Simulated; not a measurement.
**A computed series for LiTaO3: response to strain**

Base system: LiTaO3 (space group R3c, No. 161).

```xyz
10
Lattice="2.5959 1.4987 4.6407 -2.5959 1.4987 4.6407 0.0000 -2.9975 4.6407" Properties=species:S:1:pos:R:3 pbc="T T T"
Li     0.0000     0.0000     9.8243
Li     0.0000     0.0000     2.8633
Ta     0.0000     0.0000    13.7518
Ta     0.0000     0.0000     6.7908
O     -0.6322     1.4571     8.1503
O      1.5780    -0.1810     8.1503
O     -0.9457    -1.2761     8.1503
O      1.0179     1.3178     5.8299
O      0.6322    -1.5404     5.8299
O     -1.6502     0.2227     5.8299
```

Cartesian axes are those of the cell as printed.

Strains are applied to the cell and any free atomic positions relax.

Computed with Kohn–Sham DFT with the PBE functional, run with PAW and 420 eV plane waves, no SOC.

Notes on the quantities. energy relative to the base: free energy F; band gap: an upper bound: an edge found on the path is not a true extremum; the base alone; pressure: mean of the normal stresses, compression positive.

```csv
variant,volume per atom,energy relative to the base,band gap,largest internal atomic displacement,pressure
base,10.83 Å³,0 meV/atom,3.80 eV,–,-0.01 GPa
isotropic strain +3.88 %,12.14 Å³,+43 meV/atom,3.68 eV,0.179 Å,-8.22 GPa
uniaxial strain ε_xx = −2.96 %,10.51 Å³,+6.8 meV/atom,3.80 eV,0.041 Å,3.75 GPa
tensor shear ε_xy = −0.89 %,10.83 Å³,+0.9 meV/atom,3.76 eV,0.018 Å,0.02 GPa
```

With Ta present, leaving out spin-orbit coupling can change the band edges. Gaps are read on the SCF mesh and a high-symmetry path. Stability against distortions was not tested.
